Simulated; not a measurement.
A junction of GaP and InP (zinc blende or diamond type) with the (001) plane, the lattice of GaP, an extra in-plane strain of -2 %, plain interfaces has a valence offset of +0.47 eV and a conduction offset of -0.49 eV (InP less GaP; cell of 6/6 layers).

Plane-wave PAW runs of the program at 420 eV without spin–orbit coupling: superlattices relaxed at PBE give the line-up of the potential, and HSE06 the edges of the strained bulks, on coarser meshes and at the points of PBE's edges. Conduction edges are the lowest valleys, and lattices are PBE's, which mostly lie over measured ones. Materials are held in the type named, stable or not, and perovskites are cubic and untilted by symmetry.

The pair is picked from cases where an offset moves by 0.05 eV or more; larger jumps than 0.2 eV per 1 % of strain, or 0.6 eV, are left out as doubtful line-ups.

Question: How do they change on going to an extra in-plane strain of -3 %, all else kept?

Answer: The valence offset stays within 0.05 eV, at +0.48 eV, and the conduction offset moves by +0.07 eV to -0.42 eV.
